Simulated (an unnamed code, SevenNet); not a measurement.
## Ladder of methods for the enthalpy of formation of CsCl-type CuZn

Reference value: -0.124 eV/atom (measured, temperature not stated, not corrected to a static lattice; as tabulated in Nepal et al. (2020), arXiv:2007.11150).

| level (code) | value (eV/atom) | difference (eV/atom) |
|---|---|---|
| SevenNet-l3i5 | -0.090 | +0.034 |
| LDA (unnamed code) | -0.106 | +0.018 |
| BLYP (unnamed code) | -0.038 | +0.086 |
| PBE (unnamed code) | -0.091 | +0.033 |
| rVV10 (unnamed code) | -0.083 | +0.041 |
| r²SCAN (unnamed code) | -0.108 | +0.016 |
| r²SCAN+rVV10 (unnamed code) | -0.112 | +0.012 |
| r²SCAN0 (unnamed code) | -0.129 | -0.005 |
| Hartree–Fock (unnamed code) | -0.051 | +0.073 |

Once the reference is moved by up to 0.050 eV/atom (a margin picked here for doubts on the reference and the settings, and for temperature and zero-point motion) and values within 0.010 eV/atom count as equal, the nearest can be r²SCAN0 (-0.005 eV/atom), r²SCAN+rVV10 (+0.012 eV/atom), r²SCAN (+0.016 eV/atom), LDA (+0.018 eV/atom), PBE (+0.033 eV/atom), SevenNet-l3i5 (+0.034 eV/atom) or rVV10 (+0.041 eV/atom).

The measured value isn't corrected to a static lattice, so vibrations enter the comparison.  BLYP, Hartree–Fock: an element that serves as reference has a cell well above its measured volume. r²SCAN0, Hartree–Fock: the run has no spin polarisation, so it can have missed a magnetic state. Hartree–Fock: the cell is over a tenth larger than the published one: the level's own overestimate first of all, though another phase or state, or a fault of the published cell, is possible. Each level is taken at its own relaxed cell. Cutoffs and k meshes differ between the levels. The unnamed code's density-functional and Hartree–Fock values are scalar-relativistic unless marked +SOC, with PAW data made under PBE.

Machine-learned potentials (SevenNet-l3i5) are trained on DFT data: a solid inside that data is no test of them.

Differences are worked out from the printed values.

The unnamed code is a program for electronic structure.
